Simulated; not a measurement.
Given:

```
CELL_PARAMETERS angstrom
      3.67302     0.00000     0.00000
     -1.83651     3.18093     0.00000
      0.00000     0.00000    18.98202
ATOMIC_POSITIONS crystal
  Pt 0.00000 0.00000 0.50000
  Se 0.33333 0.66667 0.57114
  Se 0.66667 0.33333 0.42886
```

The numbers are results of PBE, rigid bands (plane waves, PAW, scalar-relativistic), not measurements. Condition of this run: biaxial strain -2 %. Geometry: cell and atoms relaxed with PBE, then strained as said, without relaxing the atoms again; the cell above is the strained one.

What conductivity effective mass do dilute electrons have at 300 K?

0.33 mₑ.

And the band gap?

1.30 eV at this level; semilocal functionals usually fall short of the measured gap.

Rigid bands, one relaxation time for all states, no polarons. Spin-orbit coupling is left out; where it splits the top of the valence band it changes the hole mass and lowers the gap.

Model free-standing layer, not matched to a measured one here: monolayer PtSe2.
